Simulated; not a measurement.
**PBE against r2SCAN: IrO2, uniaxial strain ε_zz = +5.67 %**

The reference is IrO₂ in the rutile structure (space group P4_2/mnm, No. 136; a = 4.529 Å, c = 3.180 Å). Axes: x, y, z lie along a, b, c of the conventional cell.

(Cell as relaxed with PBE.)

Levels (PAW): PBE (420 eV, spin-orbit coupling left out); r2SCAN (500 eV, no SOC).

Each level relaxes its own structure.

```
base                        PBE      r2SCAN
-------------------  ----------  ----------
volume per atom        10.87 Å³    10.61 Å³
lattice parameter a  8.559 bohr  8.481 bohr
band gap                   zero        zero
```

Perturbation: the cell is stretched by 5.67 % along z with no lateral relaxation; the atoms relax in the strained cell.

| quantity | PBE | r2SCAN |
|---|---|---|
| pressure (mean of the normal stresses, compression positive) | -15.4 GPa | ? |
| energy relative to the base (free energy F) | +61 meV/atom | ? |
| shortest interatomic distance | 3.774 bohr | ? |
| largest internal atomic displacement | 0.021 Å | ? |

Question: Given the PBE results, estimate those of r2SCAN.

Answer: 
- pressure (mean of the normal stresses, compression positive), r2SCAN: -17.2 GPa
- energy relative to the base (free energy F), r2SCAN: +66 meV/atom
- shortest interatomic distance, r2SCAN: 3.742 bohr
- largest internal atomic displacement, r2SCAN: 0.022 Å

PBE's pressure lies 1.72 GPa above r2SCAN's; PBE's energy relative to the base lies 4.9 meV/atom below r2SCAN's; PBE's shortest interatomic distance lies 0.032 bohr above r2SCAN's (0.8 %). Neither level is exact; r2SCAN is the comparison here, not a measurement.

Without a gap, meshes like the base's 10×10×15 leave anisotropic stresses uncertain by several tenths of a GPa, and small strain energies with them. Whether these cells are dynamically stable was not tested. No Hubbard U is applied, and correlation can decide whether such a compound is a metal. The final runs are not spin-polarised.
